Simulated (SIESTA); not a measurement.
# Short convergence ladders for a (001) slab of LiCl (cut from a parent of space group no. 225; 8 atoms in the cell)

```xyz
8
Lattice="3.6454 0.0000 0.0000 -3.6454 3.6454 0.0000 0.0000 0.0000 21.7331" Properties=species:S:1:pos:R:3 pbc="T T T"
Cl    -1.8227     1.8227     9.5777
Cl     0.0000     0.0000     7.0000
Cl    -1.8227     1.8227    14.7331
Cl     0.0000     0.0000    12.1554
Li     0.0000     0.0000     9.5777
Li    -1.8227     1.8227     7.0000
Li     0.0000     0.0000    14.7331
Li    -1.8227     1.8227    12.1554
```

Base method: SIESTA with GGA PBEsol, numerical atomic orbitals TZP, PseudoDojo PBEsol standard norm-conserving potentials (rewritten from UPF to PSML).

Base settings: XC.functional = GGA; XC.authors = PBEsol; potentials = PseudoDojo PBEsol standard; PAO.BasisSize = TZP; PAO.EnergyShift = 0.01 Ry; MeshCutoff = 400 Ry; kgrid.MonkhorstPack = 4 4 1; OccupationFunction = FD; ElectronicTemperature = 50 meV; PAO.Polarization.NonPerturbative = true.

Core times come from one kind of shared machine, to one figure; runs under 30 s give none.

**The vacuum**

The mesh stays at the base's, so the ladder's end is converged at best in this setting alone.

Only quantities that move along the ladder and can be compared are tabulated; forces are left out, as grid noise moves with the cell.

| vacuum between outermost atoms (Å) | free energy less the last step's (meV/atom) | gap on the mesh (eV) |
|---|---|---|
| 3.0 | -61.71 | 5.872 |
| 4.0 | -24.11 | 5.356 |
| 5.0 | -8.95 | 5.142 |
| 6.0 | -1.90 | 5.231 |
| 7.0 | -0.17 | 5.507 |
| 10.0 | 0.01 | 5.759 |
| 14.0 | 0.00 | 5.759 |
| 20.0 | 0.03 | 5.759 |
| 30.0 | 0.00 | 5.759 |

Smallest vacuum between outermost atoms (Å) that holds the gap on the mesh within 0.05 eV of the last step, with all finer ones: 10.0; the step before is off by 0.25 eV.

Smallest vacuum between outermost atoms (Å) that holds the free energy within 1 meV/atom of the last step, with all finer ones: 7.0; the step before is off by 1.9 meV/atom.

**The k-point mesh**

Only quantities that move along the ladder and can be compared are tabulated.

| kgrid.MonkhorstPack | free energy less the last step's (meV/atom) | core time / last (rough) |
|---|---|---|
| 3 3 1 | 8.24 | 0.8 |
| 4 4 1 | 1.26 | 0.7 |
| 5 5 1 | 0.12 | 0.5 |
| 6 6 1 | 0.03 | 0.7 |
| 8 8 1 | 0.00 | 0.6 |
| 11 11 1 | 0.00 | 0.6 |
| 15 15 1 | 0.00 | 0.8 |
| 20 20 1 | 0.00 | 1 |
| 24 24 1 | 0.00 | 1 |

The times up to 15 15 1 show no trend beyond the noise of shared machines: that 3 3 1 seems slower than 5 5 1 is no effect of the mesh.

Coarsest kgrid.MonkhorstPack that holds the free energy within 1 meV/atom of the last step, with all finer ones: 5 5 1; the step before is off by 1.3 meV/atom.

**The cutoff of the real-space grid**

The mesh stays at the base's, so the ladder's end is converged at best in this setting alone.

Only quantities that move along the ladder and can be compared are tabulated.

| MeshCutoff | free energy less the last step's (meV/atom) | core time / last (rough) |
|---|---|---|
| 200 Ry (226 Ry used) | -3.46 | 0.1 |
| 240 Ry (299 Ry used) | -1.43 | 0.2 |
| 280 Ry (310 Ry used) | -1.25 | 0.2 |
| 340 Ry (416 Ry used) | -0.56 | 0.2 |
| 480 Ry (509 Ry used) | -0.31 | 0.3 |
| 600 Ry (674 Ry used) | -0.07 | 0.7 |
| 800 Ry (936 Ry used) | 0.00 | 1 |

Coarsest MeshCutoff that holds the free energy within 0.5 meV/atom of the last step, with all finer ones: 480 Ry (509 Ry used), at about 0.3 of the last step's time; the step before is off by 0.56 meV/atom.

On the base run: the starting cell has typed, rounded lattice constants, without a prior relaxation at this level. The slab is cut from that crystal, and its faces are unrelaxed. Its lattice was rescaled by up to half a per cent. Spin polarisation is off, as suits a closed-shell ionic crystal with non-polar faces; a gap of a slab can lie between surface states. Values carry the incompleteness of an atom-centred basis.
